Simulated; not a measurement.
## A slab of composition Si4F (10 atoms a cell, 13.5 Å from the lowest to the highest atom), built from the crystal Si of space group 227, at the in-plane lattice given

Level of theory: r2SCAN, at the PBE geometry (plane waves to 500 eV, PAW).

Slab: 10 atoms; k 6x6x1, smearing 0.025 eV, dipole-corrected; single point; on the structure that PBE left; no spin, no spin-orbit, no U.

End structure:

```xyz
10
Lattice="3.8396 0.0000 0.0000 1.9198 3.3252 0.0000 0.0000 0.0000 32.5000" Properties=species:S:1:pos:R:3 pbc="T T T"
Si     1.9198     1.1084     9.5910
Si     3.8396     2.2168    10.3581
Si     3.8396     2.2168    12.7252
Si     0.0000     0.0000    13.5225
Si     0.0000     0.0000    15.8863
Si     1.9198     1.1084    16.6836
Si     1.9198     1.1084    19.0507
Si     3.8396     2.2168    19.8178
F      1.9198     1.1084     7.9706
F      3.8396     2.2168    21.4382
```

| Item | Result |
|---|---|
| gap of the slab on its k-mesh | 1.04 eV |
| highest filled level below the top vacuum level | 6.73 eV |
| cost | roughly 30 core-seconds |
